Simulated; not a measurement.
**PtS2: isotropic strain −1.50 %**

The parent structure is PtS2 in the CdI2 type structure (space group P-3m1, No. 164; a = 3.560 Å, c = 4.382 Å; relaxed with 0.1 eV smearing). PBEsol-D3(BJ) pulls the layers much too close together: the relaxation began at c = 5.04 Å, near the real crystal's value.

The change: the cell is scaled by 0.9850 in all directions, atoms relaxed at fixed cell.

Computed with PBEsol-D3(BJ), scalar-relativistic without spin-orbit coupling. k-mesh 19×19×13 (Γ-centred); smearing 0.1 eV (Fermi–Dirac).

```json
[
 {"quantity": "volume per atom", "base": "16.03 Å³", "changed": "15.32 Å³", "shift": "-0.71 Å³"},
 {"quantity": "space group", "base": "P-3m1 (No. 164)", "changed": "P-3m1 (No. 164)", "shift": "–"},
 {"quantity": "shortest interatomic distance", "base": "2.374 Å", "changed": "2.357 Å", "shift": "-0.017 Å"},
 {"quantity": "energy relative to the base (free energy F)", "base": "0 meV/atom", "changed": "+11 meV/atom", "shift": "+11 meV/atom"},
 {"quantity": "band gap", "base": "zero", "changed": "zero", "shift": "–"},
 {"quantity": "largest internal atomic displacement", "base": "–", "changed": "0.036 Å", "shift": "–"}
]
```

Cost of the whole job for the changed cell (relaxation, final SCF and bands): very roughly 70 core-seconds.

Stability against distortions was not tested. The final runs are not spin-polarised. The zero gap and the response to strain are those of this collapsed cell; real PtS2 is a layered semiconductor.
